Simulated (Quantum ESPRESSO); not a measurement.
# Parameter sweep on CaClF (P4/nmm, 6 atoms in the cell)

```cif
data_Ca2Cl2F2
_chemical_formula_sum 'Ca2 Cl2 F2'
_space_group_name_H-M_alt 'P 1'
_space_group_IT_number 1
_cell_length_a 3.89400
_cell_length_b 3.89400
_cell_length_c 6.81800
_cell_angle_alpha 90.000
_cell_angle_beta 90.000
_cell_angle_gamma 90.000
loop_
_space_group_symop_operation_xyz
  'x, y, z'
loop_
_atom_site_label
_atom_site_type_symbol
_atom_site_fract_x
_atom_site_fract_y
_atom_site_fract_z
_atom_site_occupancy
Ca1 Ca 0.50000 0.00000 0.19620 1
Ca2 Ca 0.00000 0.50000 0.80380 1
Cl1 Cl 0.50000 0.00000 0.64320 1
Cl2 Cl 0.00000 0.50000 0.35680 1
F1 F 0.00000 0.00000 0.00000 1
F2 F 0.50000 0.50000 0.00000 1
```

Base run A: PBEsol, GBRV 1.5 ultrasoft (PBESOL) pseudopotentials (Quantum ESPRESSO), self-consistent single point.

Its settings: ecutwfc = 40 Ry; ecutrho = 200 Ry; occupations = smearing; smearing = marzari-vanderbilt; degauss = 0.0099958 Ry; potentials = {Ca: ca_pbesol_v1.uspp.F.UPF, Cl: cl_pbesol_v1.4.uspp.F.UPF, F: f_pbesol_v1.4.uspp.F.UPF}; K_POINTS = automatic 9 9 5 0 0 0; conv_thr = 1e-09 Ry; mixing_beta = 0.7.

The starting cell comes from a database of published, mostly measured structures (it also holds non-ambient and calculated ones), without a prior relaxation at this level.

ΔF is the free energy per atom less that of run A. 

Run A gave: pressure (GPa) -2.34; largest force (eV/Å) 0.161; gap on the mesh (eV) 5.525.

Runs:
- B: lattice scaled by 0.97
- C: lattice scaled by 0.97; ecutwfc: 40 Ry → 24 Ry; ecutrho: 200 Ry → 120 Ry
- D: lattice scaled by 0.985
- E: lattice scaled by 0.985; ecutwfc: 40 Ry → 24 Ry; ecutrho: 200 Ry → 120 Ry
- F: lattice scaled by 1.015
- G: lattice scaled by 1.015; ecutwfc: 40 Ry → 24 Ry; ecutrho: 200 Ry → 120 Ry
- H: lattice scaled by 1.03
- I: lattice scaled by 1.03; ecutwfc: 40 Ry → 24 Ry; ecutrho: 200 Ry → 120 Ry
- J: ecutwfc: 40 Ry → 24 Ry; ecutrho: 200 Ry → 120 Ry

Question: What does run F change against A?

Answer: The free energy goes up by 16.6 meV/atom, the pressure goes from -2.34 to -4.64 GPa, the largest force goes from 0.161 to 0.305 eV/Å and the gap on the mesh moves little (5.525 to 5.526 eV).

Question: What does run J change against A?

Answer: The free energy goes up by 497 meV/atom, the pressure goes from -2.34 to -23.56 GPa, the largest force goes from 0.161 to 0.179 eV/Å and the gap on the mesh hardly changes (5.525 to 5.529 eV).

```csv
run,ΔF (meV/atom),pressure (GPa),largest force (eV/Å),gap on the mesh (eV)
A,0.00,-2.34,0.161,5.525
B,7.5,4.15,0.206,5.470
C,502.8,-19.10,0.200,5.474
D,-3.8,0.55,0.022,5.507
E,492.7,-21.66,0.006,5.510
F,16.6,-4.64,0.305,5.526
G,513.1,-24.91,0.331,5.529
H,44.1,-6.45,0.427,5.512
I,540.1,-25.83,0.460,5.516
J,497.0,-23.56,0.179,5.529
```
